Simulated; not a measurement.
Results of PBE-D4 (PAW) for antifluorite Na2Te.

Settings: plane-wave cutoff 500 eV, scalar-relativistic PAW data made under PBE.

Computed at the level's own relaxed cell.

Q: Predict the volume per atom and lattice constant a.

A: 
- volume per atom: 31.81 Å³/atom
- lattice constant a: 7.254 Å

Spin–orbit coupling is not included.

Static lattice: no zero-point or thermal effects.

The program is a code for electronic structure.
